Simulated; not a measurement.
**Response to strain in BeTe**

Start from BeTe in the zinc blende structure (space group F-43m, No. 216; a = 5.657 Å). Axes: x, y, z lie along the cube axes.

Strains are applied to the cell and any free atomic positions relax.

Level of theory: r2SCAN, PAW, 500 eV (scalar-relativistic without spin-orbit coupling).

Candidates:
(a) uniaxial strain ε_zz = −1.50 %
(b) uniaxial strain ε_zz = −2.00 %
(c) uniaxial strain ε_zz = −2.50 %

Notes on the quantities. energy relative to the base: free energy F.

Question: Order them by energy relative to the base, highest first.

Answer: (c) uniaxial strain ε_zz = −2.50 % (+4.6 meV/atom), (b) uniaxial strain ε_zz = −2.00 % (+2.9 meV/atom), (a) uniaxial strain ε_zz = −1.50 % (+1.6 meV/atom)

Stability against distortions was not tested.
